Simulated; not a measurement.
An input for In-slab alone, frozen as in the stack:

Input:
```yaml
crystal:
  lattice:
    - [3.217135494, 0.0, 0.0]
    - [-1.608567747, 2.786121065, 0.0]
    - [0.0, 0.0, 32.291]
  atoms:
    - { symbol: In, position: [0.0, 0.0, 0.469474968] }
    - { symbol: In, position: [0.333333333, 0.666666667, 0.556168227] }
    - { symbol: In, position: [0.666666667, 0.333333333, 0.639298204] }
    - { symbol: In, position: [0.0, 0.0, 0.72502007] }
  symmetry: { detect: true }
basis:
  ecutwfc: 500
  ecutrho_ratio: 4
  xc_grid: 4
kpoints:
  mp_grid: { grid: [15, 15, 1] }
hamiltonian:
  xc: r2scan
  dispersion: none
  pseudopotentials: { kind: paw }
scf:
  n_extra_bands: 16
  occupations: { method: fermi_dirac, width: 0.05 }
  convergence: { dr2_threshold: 0.000000001 }
output:
  eigenvalues: true
efield:
  axis: 3
  dipole_correction: true
```

The numbers are results of r2SCAN (plane waves to 500 eV, PAW), not measurements. No spin–orbit coupling. Its k-point mesh 15×15×1, Fermi–Dirac width 0.05 eV. A dipole correction is on.

What does the end of the output print (band table and long remarks left out, numbers rounded to eight decimals)?


```
SCF converged after 13 iterations
an eigenvalue changed by more than its tolerance at an iteration that met the thresholds in force, so the SCF went on 2 times, its first undamped step at …
Free energy (F): -22446.837624 eV
Harris-Foulkes:  -22446.837624 eV  (|F-HF|=1.67e-10)
Internal energy: -22446.822971 eV  (E = F + TS)
E sigma→0 (E₀):  -22446.830297 eV
Entropy (-TS):   -0.014653 eV (-3.663 meV/atom)
Fermi energy:    1.229656 eV
Dipole field:    D = -0.000384 V/Å  (p = -0.000615 e·Å, saw-weighted, corrected)
Work function:   Φ+ = 3.8922 eV   Φ− = 3.8798 eV
Levels:          The Fermi level and band energies are counted from a zero that moves with the ramp; work functions are not
--- Per-component energies (eV) ---
  E_band       = -593.035080
  E_kinetic    = 966.127984
  E_local      = -69719.016347  (includes V_loc(G=0)·N_el)
  E_nonlocal   = 1466.246349
  E_hartree    = 34163.235973
  E_xc         = -806.246848
  E_vxc        = -431.086088  (∫ρ·V_xc dr)
  E_paw        = -16725.965798  (= ΣΔE_a)
  E_vpaw       = -1232.632500  (= ΣTr[D̂ρ^β])
  E_aug_tail   = 0.000030  (compensation charges beyond the density's cutoff)
  E_vtau       = 30.851321  (kinetic-family band-sum trace: ∫τ·v_τ [+ j·A + Jᵃ·Aᵃ] dr)
  E_efield     = 0.000000  (sawtooth field / dipole correction)
  E_vefield    = 0.000157  (∫n·V_field dr)
  E_ewald      = 28204.933502
  E_core_change = 3.862183  (= ΣΔE_core)
  E_smearing   = -0.014653  (= −TS)
  E_closure    = 0.000000  (closes the sum)
  Σ components = -22446.837624   (vs F -22446.837624, Δ=0.00e0)
```

Cost: very roughly 100 core-seconds.
